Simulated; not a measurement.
A structure of Ba(Ti,Zr)O3 alloy cell Ba2TiZrO6 (perovskite start) off equilibrium:

```yaml
crystal:
  lattice:
    - [4.20180, 4.20267, -0.00011]
    - [-4.22066, 4.22155, -0.00029]
    - [0.00015, -0.00035, 8.21419]
  atoms:
    - { symbol: Ba, position: [0.99942, 0.01193, 0.00946] }
    - { symbol: Ba, position: [0.99936, 0.01274, 0.49372] }
    - { symbol: Ba, position: [0.49908, 0.51188, 0.00930] }
    - { symbol: Ba, position: [0.49928, 0.51278, 0.49372] }
    - { symbol: Ti, position: [0.49898, 0.03613, 0.25193] }
    - { symbol: Zr, position: [0.49916, 0.00266, 0.75182] }
    - { symbol: Ti, position: [0.99921, 0.53581, 0.25189] }
    - { symbol: Zr, position: [0.99917, 0.50271, 0.75187] }
    - { symbol: O, position: [0.49856, 0.98982, 0.01394] }
    - { symbol: O, position: [0.49870, 0.99002, 0.49044] }
    - { symbol: O, position: [0.99936, 0.48890, 0.01388] }
    - { symbol: O, position: [0.99909, 0.48874, 0.49053] }
    - { symbol: O, position: [0.23617, 0.73593, 0.25222] }
    - { symbol: O, position: [0.24819, 0.75132, 0.75225] }
    - { symbol: O, position: [0.73614, 0.23574, 0.25213] }
    - { symbol: O, position: [0.74708, 0.25252, 0.75263] }
    - { symbol: O, position: [0.26209, 0.23604, 0.25229] }
    - { symbol: O, position: [0.25023, 0.25111, 0.75268] }
    - { symbol: O, position: [0.76213, 0.73584, 0.25204] }
    - { symbol: O, position: [0.75105, 0.75251, 0.75199] }
```

All values below come from PBE (plane waves to 420 eV, PAW). Spin–orbit coupling is left out; the runs are not spin-polarised. Its k-point mesh 4×4×3, Fermi–Dirac width 0.01 eV.

Q: What forces act on the atoms (eV/Å, in the order given), and what is the pressure?

A: 
```tsv
atom	Fx	Fy	Fz
Ba1	-0.025	0.016	0.059
Ba2	-0.011	0.004	-0.042
Ba3	-0.013	0.016	0.064
Ba4	-0.004	0.003	-0.044
Ti5	-0.144	0.159	-0.016
Zr6	-0.046	0.047	0.011
Ti7	-0.162	0.162	-0.007
Zr8	-0.018	0.021	0.000
O9	0.035	-0.022	-0.156
O10	0.034	-0.023	0.156
O11	0.002	-0.006	-0.142
O12	0.010	-0.008	0.139
O13	0.029	-0.106	0.001
O14	0.038	-0.029	-0.003
O15	0.028	-0.081	-0.002
O16	0.040	-0.019	-0.010
O17	0.073	-0.030	-0.006
O18	-0.012	-0.035	-0.016
O19	0.104	-0.033	0.006
O20	0.041	-0.037	0.006
```

Pressure: -2.08 GPa.
